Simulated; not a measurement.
AlAs under load (space group I-4m2), r2SCAN with spin-orbit coupling, rigid bands. Condition of this run: uniaxial stress zz = -2 GPa (compression positive) (the target of the relaxation). Band gap 1.63 eV, N_c = 1.23e19 cm⁻³ and N_v = 8.69e18 cm⁻³ at 300 K, conductivity masses along y (a = (0.00, 2.82, 2.90) Å; b = (2.82, 0.00, 2.90) Å; c = (2.82, 2.82, 0.00) Å) of 0.396 mₑ (electrons) and 0.470 mₑ (holes). Take k_BT = 0.02585 eV.

Q: What built-in voltage has an abrupt junction with N_A = 1e17 and N_D = 1e18 cm⁻³, all dopants ionised?

A: V_bi = E_g/e − (k_BT/e) ln(N_c N_v/(N_A N_D)) = 1.63 − 0.02585 × 6.97 = 1.45 V, for the computed gap.

Q: Find the intrinsic carrier density and the intrinsic Fermi level.

A: n_i = √(N_c N_v) exp(−E_g/2k_BT) = 1.03e19 × exp(−31.53) = 2.1e5 cm⁻³. The level lies (k_BT/2) ln(N_v/N_c) = -4 meV from mid-gap (positive towards the conduction band). Each 0.1 eV added to the gap lowers n_i by a factor of 6.9.

Q: A film of it is 3 nm thick, with its normal along the direction named. Estimate the confinement energies in an infinite well.

A: ħ²π²/(2m t²) = 0.376 eV·nm²/(m/mₑ × t²) gives 106 meV for electrons and 88.9 meV for holes, so the gap would widen to about 1.82 eV. Finite barriers and nonparabolic bands lower this, and with several valleys or bands the heaviest mass along the normal sets the lowest level, not this average.

Rigid bands with the computed gap; masses take one relaxation time for all states.
